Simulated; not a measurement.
PBE against r2SCAN: Cs2AgBiBr6, strain tensor (xx, yy, zz, yz, xz, xy) = (+1.71, +0.72, −1.30, −0.90, −0.90, +0.93) %

Base system: Cs2AgBiBr6 (space group Fm-3m, No. 225; a = 11.477 Å). Axes: x, y, z lie along the cube axes.

(Cell as relaxed with PBE.)

Levels (PAW, earlier PAW set): PBE (420 eV, no spin-orbit coupling); r2SCAN (500 eV, no spin-orbit coupling).

Each level relaxes its own structure.

```json
[
 {"base": "volume per atom", "PBE": "37.79 Å³", "r2SCAN": "36.49 Å³"},
 {"base": "lattice parameter a", "PBE": "11.477 Å", "r2SCAN": "11.344 Å"},
 {"base": "band gap", "PBE": "1.33 eV", "r2SCAN": "1.67 eV"}
]
```

Now apply this change: strain tensor (xx, yy, zz, yz, xz, xy) = (+1.71, +0.72, −1.30, −0.90, −0.90, +0.93) %; the atoms relax in the strained cell.

```csv
quantity,PBE,r2SCAN
hole mass,"0.83 mₑ along x, 0.58 mₑ along y, 0.21 mₑ along z (at X)","0.78 mₑ along x, 0.56 mₑ along y, 0.20 mₑ along z (at X)"
"stress (xx, yy, zz, yz, xz, xy; compression positive)","(-0.35, -0.23, 0.09, 0.12, 0.12, -0.11) GPa","(-0.51, -0.30, 0.19, 0.15, 0.14, -0.13) GPa"
band gap,1.24 eV,1.57 eV
largest internal atomic displacement,0.042 Å,0.036 Å
```

PBE's band gap lies 0.337 eV below r2SCAN's; PBE's largest internal atomic displacement lies 0.0054 Å above r2SCAN's. Neither level is exact; r2SCAN is the comparison here, not a measurement.

Spin-orbit coupling, missing from the scalar runs, can matter with Bi. Masses are band curvatures over ±0.01 Å⁻¹ around the edge. Whether these cells are dynamically stable was not tested.
